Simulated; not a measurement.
Surface: beta-cristobalite SiO2(111) with single silanols, 2x2 cell, lowest Si atoms H-capped and held; cell 10.3 x 10.3 Å at 60°; in-plane lattice constant set by hand; about 7 Å thick over the host's atoms, 24 atoms held. The numbers are results of PBE-D3(BJ) (plane waves to 420 eV, PAW), not measurements. Sampling: 1x1x1 k points. The slab states were run without spin polarisation. No Hubbard U. Slab thickness, cell and mesh are as stated and are not converged limits. No zero-point or entropy terms are included. Each state was relaxed from one prepared geometry.

One TiCl4 a cell is brought to beta-cristobalite SiO2(111) with single silanols. Relaxed result near the molecule:

```
atom     x (Å)  y (Å)   z (Å)
------  ------  -----  ------
O(50)    7.588  4.111   9.202
H(51)    6.997  3.388   9.483
H(53)   12.650  4.636   9.883
H(55)    9.400  8.261   9.595
Ti(a0)   8.089  5.103  11.222
Cl(a1)   6.516  3.652  11.848
Cl(a2)   8.431  6.008  13.193
Cl(a3)   7.553  6.988  10.145
Cl(a4)  10.105  4.274  10.878
```

### Question
What is the adsorption energy against the free TiCl4 and the slab before, and how much of it is dispersion?

### Answer
-0.62 eV (negative: bound); the D3 term gives -0.51 eV of it. Bonds to the surface: O(50)-Ti(a0) 2.31 Å.

The cristobalite slab is an idealised model of a hydroxylated silica surface, not a relaxed bulk phase.
